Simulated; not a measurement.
Functionals compared on the (110) surface of chalcopyrite CuInS2 in its 1x1 cell (cut with top plane Cu + In + 2 S, bottom plane Cu + In + 2 S), outermost plane spacing 0.12 Å in the ideal cut (in the relaxation 2 Cu–In bonds formed), in the program (plane waves, PAW). The structure was relaxed with PBE; the other rows are single points on it, each with its references at the same level. Cutoff 420 eV (500 eV for r2SCAN).

Set-up: 28 atoms, Cu7In7S14, 12.1 Å thick at the start; mesh 4x4x1; 0.025 eV smearing; dipole correction on; all atoms relaxed; held to the start's symmetry, so lower structures may exist; no spin, no spin-orbit, no U. These notes are the PBE run's.

```csv
functional,surface energy (J/m²),gap of the slab on its k-mesh (eV),highest filled level below the top vacuum level (eV),rough cost of the single point
PBE,0.39,0.44,5.05,–
LDA,0.58,0.37,5.34,around 2.7 core-minutes (rough)
PBEsol,0.48,0.41,5.11,around 2.8 core-minutes (rough)
RPBE,0.28,0.50,4.94,roughly 4 core-minutes
r2SCAN,0.51,0.66,5.19,about 10 core-minutes (a rough figure)
```

The program is an electronic-structure code.
